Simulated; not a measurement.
**ZnGeP2, pressure series**

The parent structure is ZnGeP₂ in the chalcopyrite structure (space group I-42d, No. 122; a = 5.4242 Å, c = 10.7095 Å).

Cell and atoms are relaxed at each pressure.

Calculations: PBEsol (PAW, no spin-orbit coupling).

| variant | smallest direct gap | shortest interatomic distance | width of the top valence band |
|---|---|---|---|
| base | 1.24 eV | 4.410 bohr | 1.50 eV |
| pressure −1 GPa | 1.27 eV | 4.426 bohr | 1.47 eV |
| pressure 0.3 GPa | 1.24 eV | 4.405 bohr | 1.51 eV |
| pressure 0.7 GPa | 1.22 eV | 4.399 bohr | 1.52 eV |
| pressure 1.5 GPa | 1.20 eV | 4.387 bohr | 1.54 eV |
| pressure 3 GPa | 1.17 eV | 4.365 bohr | 1.58 eV |
| pressure 5 GPa | 1.12 eV | 4.340 bohr | 1.63 eV |
| pressure 7.5 GPa | 1.06 eV | 4.309 bohr | 1.69 eV |
| pressure 10 GPa | … | … | … |

Q: Complete the table.

A: 
- pressure 10 GPa, smallest direct gap: 1.01 eV
- pressure 10 GPa, shortest interatomic distance: 4.277 bohr
- pressure 10 GPa, width of the top valence band: 1.75 eV

Load acts through the strain it causes; cell and atoms are relaxed under it. Stability against distortions was not tested. Competing high-pressure phases were not computed.
